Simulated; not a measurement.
CdTe under load (space group F-43m), PBE with spin-orbit coupling, rigid bands. Condition of this run: hydrostatic pressure of -1 GPa (compression positive) (the target of the relaxation). Band gap 0.42 eV, N_c = 3.08e17 cm⁻³ and N_v = 1.87e19 cm⁻³ at 300 K, conductivity masses of 0.0588 mₑ (electrons) and 0.575 mₑ (holes). Take k_BT = 0.02585 eV.

What thermal injection velocity √(2k_BT/πm) limits a ballistic channel?

2.22e7 cm/s for electrons and 7.10e6 cm/s for holes, a ratio of √(m_h/m_e) = 3.13, for dilute carriers.

Find the intrinsic carrier density and the intrinsic Fermi level.

n_i = √(N_c N_v) exp(−E_g/2k_BT) = 2.40e18 × exp(−8.12) = 7.1e14 cm⁻³. The level lies (k_BT/2) ln(N_v/N_c) = 53 meV from mid-gap (positive towards the conduction band). Each 0.1 eV added to the gap lowers n_i by a factor of 6.9.

Rigid bands with the computed gap; masses take one relaxation time for all states. Geometry: cell and atoms relaxed with PBEsol.
